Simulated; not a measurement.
Functionals compared on CH3 on the 1x1 (111) surface of fcc Cu, one in a 2x2 cell, started at the site 'hollow Cu-Cu-Cu over Cu at depth 2.1 Å', in the program (plane waves, PAW). The structure was relaxed with PBE; the other rows are single points on it, each with its references at the same level. Cutoff 420 eV.

Set-up: 20 atoms, 6.2 Å thick at the start under the adsorbate (thin: gaps and levels are the slab's own); mesh 6x6x1; 0.1 eV smearing; dipole correction on; 8 atoms held, the rest relaxed; start symmetry kept, larger cells not searched; spin-polarised, no spin-orbit, no U, no dispersion correction. The starting moment vanished. At the end it is bonded to 3 Cu. In PBE it is, or lies within 0.03 eV of, the lowest of the starts that converged. These notes are the PBE run's. Adsorption energies are against CH4(g) − ½ H2(g). A negative adsorption energy means that the adsorbate is more stable on the surface than in its reference.

| functional | adsorption energy (eV) | work function of the top face (eV) | change of the work function (eV) | magnetic moment of the cell (μB) | rough cost of the single point |
|---|---|---|---|---|---|
| PBE | 1.16 | 3.73 | -1.04 | 0.00 | – |
| RPBE | ___ | ___ | ___ | 0.00 | very roughly 4 core-minutes |

What belongs in the gaps?


- RPBE, adsorption energy (eV): 1.42
- RPBE, work function of the top face (eV): 3.63
- RPBE, change of the work function (eV): -0.97

The program is a first-principles code.
